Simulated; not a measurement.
**Effect of biaxial strain −1.50 %, plane normal [001], relaxed out of plane on HfO2**

The parent structure is HfO2 in the fluorite structure (space group Fm-3m, No. 225; a = 5.0976 Å). Axes: x, y, z lie along the cube axes.

Now apply this change: biaxial strain −1.50 %, plane normal [001], relaxed out of plane (Cartesian); in-plane vectors clamped, the third vector and the atoms free.

Level of theory: PBE (PAW; 420 eV plane waves; without spin-orbit coupling). Settings: 11×11×11 k-points, 0.05 eV Fermi–Dirac smearing.

```tsv
quantity	base	changed	shift
space group	Fm-3m (No. 225)	I4/mmm (No. 139)	–
shortest interatomic distance	2.207 Å	2.189 Å	-0.018 Å
energy relative to the base (free energy F)	0 meV/atom	+9.7 meV/atom	+9.7 meV/atom
pressure (mean of the normal stresses, compression positive)	0.00 GPa	6.41 GPa	+6.41 GPa
band gap	3.75 eV	3.69 eV	-0.06 eV
gap character	–	indirect, X → Γ	–
smallest direct gap	3.75 eV	3.71 eV	-0.035 eV
electron mass	1.2 mₑ along k, 0.74 mₑ across (at X)	0.43 mₑ out of plane, 1.1 mₑ in plane (at Γ)	–
out-of-plane strain	–	+0.56 %	–
ratio −ε⊥/ε∥	–	0.37	–
mean in-plane stress (compression positive)	–	+9.6 GPa	–
```

Final structure (turned so that z lies along the plane normal):

```yaml
crystal:
  lattice:
    - [3.55045, 0.00000, 0.00000]
    - [0.00000, 3.55045, 0.00000]
    - [1.77522, -1.77522, 2.56295]
  atoms:
    - { symbol: Hf, position: [0.00000, 0.00000, 0.00000] }
    - { symbol: O, position: [0.75000, 0.75000, 0.50000] }
    - { symbol: O, position: [0.25000, 0.25000, 0.50000] }
```

Spin-orbit coupling, missing from the scalar runs, can matter with Hf. Effective masses come from finite differences of ±0.01 Å⁻¹. Along k means along the line from Γ to the band edge. No phonon test of stability was made. This is not the structure that HfO2 has at room temperature and ambient pressure. k-point labels follow each cell's own Brillouin zone.
